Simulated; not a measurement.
Base system: P in the black-P type structure (space group Cmce, No. 64; layered, stacked along the Cartesian y axis).

```xyz
4
Lattice="1.6750 -4.9491 0.0000 1.6750 4.9491 0.0000 0.0000 0.0000 3.8267" Properties=species:S:1:pos:R:3 pbc="T T T"
P      1.6750    -3.8486     0.2175
P      1.6750     3.8486     3.6092
P      1.6750     1.1005     1.6959
P      1.6750    -1.1005     2.1308
```

Cartesian axes are those of the cell as printed. This is the cell as relaxed at the level below, which shrank from 19.0 to 15.9 Å³/atom (z axis from 4.38 to 3.83 Å) and is metallic. Real black phosphorus at ambient pressure is a semiconductor with a larger cell, so the results are for this collapsed form.

Method: PBEsol-D3(BJ), no SOC.

Strains are applied to the cell and any free atomic positions relax.

One change was made to it. Results:

| quantity | base | after |
|---|---|---|
| pressure (mean of the normal stresses, compression positive) | 0.0 GPa | 3.5 GPa |
| energy relative to the base (free energy F) | 0 meV/atom | +9.5 meV/atom |

Q: What was done to the base?
A) isotropic strain −1.94 %
B) isotropic strain −0.19 %
C) strain tensor (xx, yy, zz, yz, xz, xy) = (−0.59, +0.82, +1.01, −0.67, −0.09, +0.92) %

A: A, isotropic strain −1.94 %. For comparison, the energy relative to the base in the other runs: strain tensor (xx, yy, zz, yz, xz, xy) = (−0.59, +0.82, +1.01, −0.67, −0.09, +0.92) % gives +1.0 meV/atom; isotropic strain −0.19 % gives +0.1 meV/atom.

Without a gap, meshes like the base's 15×15×12 leave anisotropic stresses uncertain by several tenths of a GPa, and small strain energies with them. No phonon test of stability was made.
